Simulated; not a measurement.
Start of a relaxation of monoclinic HfO2 with La and F, 48 sites, prepared with a machine-learned potential:

```yaml
crystal:
  lattice:
    - [10.32305, 0.00000, 0.00000]
    - [0.00000, 10.42402, 0.00000]
    - [-0.89830, 0.00000, 5.27654]
  atoms:
    - { symbol: La, position: [0.13683, 0.24282, 0.71136] }
    - { symbol: Hf, position: [0.13756, 0.73024, 0.71022] }
    - { symbol: Hf, position: [0.63970, 0.23024, 0.70274] }
    - { symbol: Hf, position: [0.63448, 0.72689, 0.70491] }
    - { symbol: Hf, position: [0.36774, 0.27287, 0.29695] }
    - { symbol: Hf, position: [0.36328, 0.77253, 0.29757] }
    - { symbol: Hf, position: [0.85897, 0.27135, 0.27919] }
    - { symbol: Hf, position: [0.86395, 0.77031, 0.29559] }
    - { symbol: Hf, position: [0.36751, 0.48358, 0.79708] }
    - { symbol: Hf, position: [0.36328, 0.98083, 0.79599] }
    - { symbol: Hf, position: [0.86092, 0.48371, 0.79849] }
    - { symbol: Hf, position: [0.84750, 0.96910, 0.79024] }
    - { symbol: Hf, position: [0.14407, 0.01538, 0.22017] }
    - { symbol: Hf, position: [0.14217, 0.52607, 0.20962] }
    - { symbol: Hf, position: [0.63552, 0.02164, 0.20534] }
    - { symbol: Hf, position: [0.63958, 0.52034, 0.21315] }
    - { symbol: F, position: [0.02758, 0.06334, 0.83467] }
    - { symbol: O, position: [0.03582, 0.58600, 0.84829] }
    - { symbol: O, position: [0.53456, 0.08543, 0.84855] }
    - { symbol: O, position: [0.53692, 0.58642, 0.85205] }
    - { symbol: O, position: [0.47346, 0.41152, 0.15013] }
    - { symbol: O, position: [0.46607, 0.91367, 0.15468] }
    - { symbol: O, position: [0.97225, 0.41259, 0.14894] }
    - { symbol: O, position: [0.96335, 0.91123, 0.14588] }
    - { symbol: O, position: [0.46673, 0.33314, 0.65723] }
    - { symbol: O, position: [0.46520, 0.83607, 0.65491] }
    - { symbol: O, position: [0.94143, 0.33969, 0.63448] }
    - { symbol: O, position: [0.96244, 0.83485, 0.65230] }
    - { symbol: O, position: [0.02668, 0.15988, 0.30278] }
    - { symbol: O, position: [0.03402, 0.66514, 0.35160] }
    - { symbol: O, position: [0.53755, 0.16406, 0.34923] }
    - { symbol: O, position: [0.53242, 0.66238, 0.35180] }
    - { symbol: O, position: [0.23914, 0.38816, 0.00101] }
    - { symbol: O, position: [0.22234, 0.87461, 0.97675] }
    - { symbol: O, position: [0.72814, 0.37174, 0.97486] }
    - { symbol: O, position: [0.71995, 0.86843, 0.97750] }
    - { symbol: O, position: [0.27671, 0.12193, 0.03736] }
    - { symbol: O, position: [0.27726, 0.63526, 0.02801] }
    - { symbol: O, position: [0.77221, 0.12534, 0.01613] }
    - { symbol: O, position: [0.77596, 0.62846, 0.02998] }
    - { symbol: O, position: [0.28414, 0.11276, 0.51337] }
    - { symbol: O, position: [0.27613, 0.62895, 0.53182] }
    - { symbol: O, position: [0.77722, 0.11733, 0.52259] }
    - { symbol: O, position: [0.77403, 0.62129, 0.52831] }
    - { symbol: O, position: [0.23928, 0.39287, 0.47296] }
    - { symbol: O, position: [0.22242, 0.87709, 0.47986] }
    - { symbol: O, position: [0.71400, 0.37654, 0.46687] }
    - { symbol: O, position: [0.72152, 0.87592, 0.47649] }
```

These are PBE (plane waves to 420 eV, PAW) values and carry that method's errors. Spin–orbit coupling is left out. Its k-point mesh 2×2×4, Fermi–Dirac width 0.01 eV.

Held fixed: nothing of the cell; free forces relaxed under 0.03 eV/Å.

### Question
What does it relax into, and how much energy is released?

### Answer
The energy falls by 0.313 eV, and the end has space group P1.

```yaml
crystal:
  lattice:
    - [10.42276, 0.04930, 0.05272]
    - [0.04978, 10.49010, -0.01561]
    - [-0.88003, -0.01219, 5.31984]
  atoms:
    - { symbol: La, position: [0.13691, 0.24302, 0.71305] }
    - { symbol: Hf, position: [0.13761, 0.72991, 0.71414] }
    - { symbol: Hf, position: [0.63940, 0.22957, 0.70469] }
    - { symbol: Hf, position: [0.63423, 0.72716, 0.70874] }
    - { symbol: Hf, position: [0.36780, 0.27377, 0.29315] }
    - { symbol: Hf, position: [0.36336, 0.77273, 0.29649] }
    - { symbol: Hf, position: [0.85997, 0.27184, 0.27595] }
    - { symbol: Hf, position: [0.86483, 0.77058, 0.29351] }
    - { symbol: Hf, position: [0.36854, 0.48308, 0.79508] }
    - { symbol: Hf, position: [0.36364, 0.98158, 0.79738] }
    - { symbol: Hf, position: [0.86121, 0.48355, 0.79460] }
    - { symbol: Hf, position: [0.84768, 0.96911, 0.78825] }
    - { symbol: Hf, position: [0.14389, 0.01540, 0.22374] }
    - { symbol: Hf, position: [0.14135, 0.52516, 0.20939] }
    - { symbol: Hf, position: [0.63549, 0.02158, 0.20747] }
    - { symbol: Hf, position: [0.63875, 0.52061, 0.21442] }
    - { symbol: F, position: [0.02729, 0.06436, 0.83901] }
    - { symbol: O, position: [0.03472, 0.58744, 0.85286] }
    - { symbol: O, position: [0.53276, 0.08762, 0.85361] }
    - { symbol: O, position: [0.53545, 0.58834, 0.85618] }
    - { symbol: O, position: [0.47569, 0.41077, 0.14652] }
    - { symbol: O, position: [0.46802, 0.91225, 0.15275] }
    - { symbol: O, position: [0.97364, 0.40900, 0.13665] }
    - { symbol: O, position: [0.96394, 0.90896, 0.14381] }
    - { symbol: O, position: [0.46789, 0.33541, 0.65240] }
    - { symbol: O, position: [0.46589, 0.83774, 0.65115] }
    - { symbol: O, position: [0.94481, 0.34499, 0.61939] }
    - { symbol: O, position: [0.96314, 0.83555, 0.64921] }
    - { symbol: O, position: [0.02576, 0.15808, 0.30968] }
    - { symbol: O, position: [0.03293, 0.66212, 0.35778] }
    - { symbol: O, position: [0.53584, 0.16289, 0.35337] }
    - { symbol: O, position: [0.53108, 0.66141, 0.35625] }
    - { symbol: O, position: [0.24182, 0.38707, 0.99877] }
    - { symbol: O, position: [0.22398, 0.87431, 0.98011] }
    - { symbol: O, position: [0.72924, 0.37184, 0.97307] }
    - { symbol: O, position: [0.72045, 0.86913, 0.97447] }
    - { symbol: O, position: [0.27639, 0.12301, 0.04096] }
    - { symbol: O, position: [0.27513, 0.63501, 0.02881] }
    - { symbol: O, position: [0.77173, 0.12546, 0.01571] }
    - { symbol: O, position: [0.77504, 0.62904, 0.03074] }
    - { symbol: O, position: [0.28280, 0.11285, 0.51588] }
    - { symbol: O, position: [0.27602, 0.62777, 0.53211] }
    - { symbol: O, position: [0.77619, 0.11749, 0.52195] }
    - { symbol: O, position: [0.77279, 0.62101, 0.52870] }
    - { symbol: O, position: [0.23813, 0.39111, 0.47216] }
    - { symbol: O, position: [0.22184, 0.87677, 0.48288] }
    - { symbol: O, position: [0.71275, 0.37623, 0.46680] }
    - { symbol: O, position: [0.72223, 0.87631, 0.47619] }
```
